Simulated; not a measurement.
Consider this model of amorphous Hf18O38Si.

```xyz
57
Lattice="9.1420 -0.0399 0.1286 -0.0399 8.9960 -0.2913 0.1286 -0.2913 9.0393" Properties=species:S:1:pos:R:3 pbc="T T T"
Hf     2.5686     7.0188     1.2727
Hf     7.3780     7.7536     6.1371
Hf     3.3686     1.0912     0.4048
Hf     5.2950     1.3012     6.3043
Hf     3.0344     5.4608     4.3003
Hf     8.9095     1.9918     6.7620
Hf     6.3406     8.6534     0.9015
Hf     8.7060     5.0024     7.9195
Hf     0.2272     8.9606    -0.1382
Hf     5.8062     5.1960     2.3797
Hf     2.3131     7.8069     6.5617
Hf     1.4424     3.7416     1.0143
Hf     4.3227     8.6622     3.4629
Hf     8.7397     6.4070     2.8706
Hf     2.1395     2.2557     3.8159
Hf     7.8689     1.8940     3.2988
Hf     6.4978     4.3040     5.5000
Hf     3.1096     4.0599     7.3337
O      5.6124     8.2648     5.2243
O      2.3581     7.9994     8.6871
O      7.6394     7.9200     8.3306
O      4.1151     6.5357     2.6851
O      4.9335     4.7727     4.2434
O      8.9749     5.0908     0.9084
O      0.2854     1.5911     4.7101
O      8.1087     0.7432     1.6337
O      3.8301     0.2979     7.4088
O      2.9163     0.6607     2.5757
O      4.3839     8.2277     0.8608
O      2.5832     5.4704     0.1179
O      5.5294     1.6066     0.3184
O      4.9896     3.3219     6.7157
O      3.3467     2.7390     8.8709
O      5.5076     4.4942     0.5033
O      2.9153     3.6312     2.5879
O      3.8676     1.3255     4.8422
O      3.2374     5.9199     6.4254
O      6.6463     2.3546     4.8948
O      0.8271     0.2952     7.1480
O      8.4435     3.9074     6.1522
O      2.4224     3.6970     5.3017
O      6.1012     0.4415     3.0825
O      0.6202     6.6282     7.1964
O      6.8796     6.8516     1.8384
O      0.6085     7.7353     1.4666
O      6.9412     5.8416     6.8106
O      7.4053     5.0472     3.7267
O      0.4356     2.9529     2.6456
O      6.7446     3.1588     2.1036
O      1.0915     3.5221     7.7583
O      7.2653     0.7878     6.8297
O      7.6906     2.8774     8.4540
O      1.5378     5.8257     2.8861
O      1.3305     1.6598     0.5576
O      2.7696     7.6303     4.6026
O      8.4981     7.4911     4.5354
Si     6.3334     3.0698     0.4846
```

Calculation: PBE, scalar-relativistic without spin-orbit coupling (plane waves to 420 eV, PAW).

The cell was made by melting and quenching with the CHGNet potential and then relaxed with DFT. O atoms were pushed apart under 1.9 Å during the dynamics, to hinder bonds among them. The hot cell started wider than the set density and was brought back towards it in steps. It is the lowest in DFT energy of 2 quenches. It is a model cell: composition and starting density were chosen by hand, and all elements were melted together. No dispersion term was used. Its density started from a set value of 8.61 and ended at 8.61 g/cm³. The simulated quench (nominally 450 K/ps over its main leg) is rapid and tends to freeze in more defects than a deposited or slowly cooled glass has. One small periodic cell is one sample of the glass; other quenches scatter about these values. The volume was held where the preparation left it and the shape relaxed, at a PBE pressure of -0.9 GPa (tension). Stress components on the final sampling reach 0.9 GPa.

Cut-offs for bonds: Hf-Hf 3.34 Å, Hf-O 2.50 Å, Hf-Si 2.89 Å, O-O 1.58 Å, O-Si 2.12 Å, Si-Si 2.60 Å. Two cations that share two anions don't count as bonded, nor two that share one unless they lie closer than about Hf-Hf 3.25 Å, Hf-Si 2.81 Å, Si-Si 2.38 Å.

**Question.** Give the coordination numbers, mean bond lengths and angles.

**Answer.** 
```yaml
Mean coordination of Hf by anions: 6.06 (1 with 5, 15 with 6, 2 with 7); 1 close contact between two Hf atoms besides
Mean coordination of O: 2.97 (4 with 2, 31 with 3, 3 with 4)
Mean coordination of Si by anions: 4.00 (1 with 4)
Mean Hf-O bond: 2.129 Å (spread 0.090 Å, 109 counted)
Mean O-Si bond: 1.657 Å (spread 0.019 Å, 4 counted)
Mean Hf-Hf close contact: 3.252 Å (spread 0.000 Å, 1 counted)
Bond angle at Hf: mean 102.7°, spread 29.5°
Bond angle at O: mean 116.5°, spread 18.3°
Bond angle at Si: mean 109.4°, spread 8.6°
```

**Question.** Which atoms depart from the most common coordination of their element, contacts between cations left out?

**Answer.** Hf2 has 5 (O56 1.97 Å, O19 2.05 Å, O46 2.07 Å, O51 2.08 Å, O21 2.22 Å); Hf3 has 7 (O33 2.03 Å, O54 2.12 Å, O27 2.12 Å, O20 2.16 Å, O31 2.22 Å, O28 2.26 Å, O29 2.26 Å); Hf12 has 7 (O48 2.07 Å, O54 2.13 Å, O24 2.14 Å, O35 2.16 Å, O33 2.25 Å, O30 2.26 Å, O50 2.35 Å); O20 has 4 (Hf1 2.09 Å, Hf9 2.12 Å, Hf11 2.13 Å, Hf3 2.16 Å); O22 has 4 (Hf1 2.15 Å, Hf10 2.18 Å, Hf5 2.22 Å, Hf13 2.27 Å); O34 has 2 (Si57 1.65 Å, Hf10 2.03 Å); O35 has 2 (Hf15 2.00 Å, Hf12 2.16 Å; Hf5 at 2.51 Å just beyond); O43 has 2 (Hf8 2.00 Å, Hf11 2.16 Å); O50 has 4 (Hf18 2.13 Å, Hf8 2.16 Å, Hf6 2.29 Å, Hf12 2.35 Å); O56 has 2 (Hf2 1.97 Å, Hf14 2.00 Å).
